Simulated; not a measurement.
Method: PBE (plane waves to 420 eV, PAW).

Planar average of the electrostatic potential across the slab, in eV from the Fermi level, for the (0001) surface of WC-type MoN in its 1x1 cell (cut with top plane Mo, bottom plane N), outermost plane spacing 1.43 Å in the ideal cut:

```json
[
 {"z (Å)": "4.11", "V (eV)": "6.87"},
 {"z (Å)": "4.41", "V (eV)": "6.87"},
 {"z (Å)": "4.70", "V (eV)": "6.87"},
 {"z (Å)": "4.99", "V (eV)": "6.87"},
 {"z (Å)": "5.29", "V (eV)": "6.87"},
 {"z (Å)": "5.58", "V (eV)": "6.87"},
 {"z (Å)": "5.88", "V (eV)": "6.87"},
 {"z (Å)": "6.17", "V (eV)": "6.86"},
 {"z (Å)": "6.46", "V (eV)": "6.85"},
 {"z (Å)": "6.76", "V (eV)": "6.80"},
 {"z (Å)": "7.05", "V (eV)": "6.65"},
 {"z (Å)": "7.34", "V (eV)": "6.23"},
 {"z (Å)": "7.64", "V (eV)": "5.03"},
 {"z (Å)": "7.93", "V (eV)": "0.66"},
 {"z (Å)": "8.22", "V (eV)": "-6.06"},
 {"z (Å)": "8.52", "V (eV)": "-10.32"},
 {"z (Å)": "8.81", "V (eV)": "-13.08"},
 {"z (Å)": "9.11", "V (eV)": "-17.96"},
 {"z (Å)": "9.40", "V (eV)": "-23.32"},
 {"z (Å)": "9.69", "V (eV)": "-23.16"},
 {"z (Å)": "9.99", "V (eV)": "-16.95"},
 {"z (Å)": "10.28", "V (eV)": "-8.65"},
 {"z (Å)": "10.58", "V (eV)": "-6.06"},
 {"z (Å)": "10.87", "V (eV)": "-9.04"},
 {"z (Å)": "11.16", "V (eV)": "-10.25"},
 {"z (Å)": "11.46", "V (eV)": "-8.82"},
 {"z (Å)": "11.75", "V (eV)": "-11.34"},
 {"z (Å)": "12.04", "V (eV)": "-19.16"},
 {"z (Å)": "12.34", "V (eV)": "-24.20"},
 {"z (Å)": "12.63", "V (eV)": "-22.94"},
 {"z (Å)": "12.93", "V (eV)": "-16.13"},
 {"z (Å)": "13.22", "V (eV)": "-8.99"},
 {"z (Å)": "13.51", "V (eV)": "-8.74"},
 {"z (Å)": "13.81", "V (eV)": "-10.63"},
 {"z (Å)": "14.10", "V (eV)": "-9.49"},
 {"z (Å)": "14.39", "V (eV)": "-8.94"},
 {"z (Å)": "14.69", "V (eV)": "-14.77"},
 {"z (Å)": "14.98", "V (eV)": "-21.52"},
 {"z (Å)": "15.28", "V (eV)": "-22.99"},
 {"z (Å)": "15.57", "V (eV)": "-17.84"},
 {"z (Å)": "15.86", "V (eV)": "-9.02"},
 {"z (Å)": "16.16", "V (eV)": "-1.81"},
 {"z (Å)": "16.45", "V (eV)": "1.56"},
 {"z (Å)": "16.74", "V (eV)": "3.18"},
 {"z (Å)": "17.04", "V (eV)": "4.02"},
 {"z (Å)": "17.33", "V (eV)": "4.45"},
 {"z (Å)": "17.62", "V (eV)": "4.66"},
 {"z (Å)": "17.92", "V (eV)": "4.77"},
 {"z (Å)": "18.21", "V (eV)": "4.82"},
 {"z (Å)": "18.51", "V (eV)": "4.85"},
 {"z (Å)": "18.80", "V (eV)": "4.86"},
 {"z (Å)": "19.09", "V (eV)": "4.87"},
 {"z (Å)": "19.39", "V (eV)": "4.87"},
 {"z (Å)": "19.68", "V (eV)": "4.88"}
]
```

Set-up: 6 atoms, Mo3N3, 7.1 Å thick at the start (thin: gaps and levels are the slab's own); mesh 15x15x1; 0.1 eV smearing; dipole correction on; all atoms relaxed; held to the start's symmetry, so lower structures may exist; no spin, no spin-orbit, no U.

### Question
The surface cell has an area of 7.14 Å². What dipole along the normal does the step between the two vacuum levels imply?

### Answer
the top vacuum level lies 1.99 eV below the bottom one; p = −ε₀ A ΔV (ε₀ = 0.005526 e/(V·Å)) gives 0.08 e·Å a cell.
